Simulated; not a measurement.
Functionals compared on the (11-21) surface of MoP in its 1x1 cell (cut with top plane P, bottom plane P), outermost plane spacing 0.72 Å in the ideal cut (one of several cuts of this face), with 1 P a cell over the bulk's ratio, in the program (plane waves, PAW). The structure was relaxed with PBE; the other rows are single points on it. Cutoff 420 eV.

Model: 15-atom slab, Mo7P8, 10.1 Å thick at the start (thin: gaps and levels are the slab's own), 9x9x1 mesh, Fermi-Dirac 0.1 eV, dipole correction, all atoms relaxed; start symmetry kept, larger cells not searched; no spin, no spin-orbit, no U. These notes are the PBE run's.

```json
[
 {"functional": "PBE", "work function of the top face (eV)": "5.01", "rough cost of the single point": "–"},
 {"functional": "LDA", "work function of the top face (eV)": "5.26", "rough cost of the single point": "very roughly 3 core-minutes"},
 {"functional": "PBEsol", "work function of the top face (eV)": "5.08", "rough cost of the single point": "roughly 3 core-minutes"},
 {"functional": "RPBE", "work function of the top face (eV)": "…", "rough cost of the single point": "very roughly 3 core-minutes"}
]
```

Q: What belongs in the gaps?

A: 
- RPBE, work function of the top face (eV): 4.91

The program is a first-principles code.
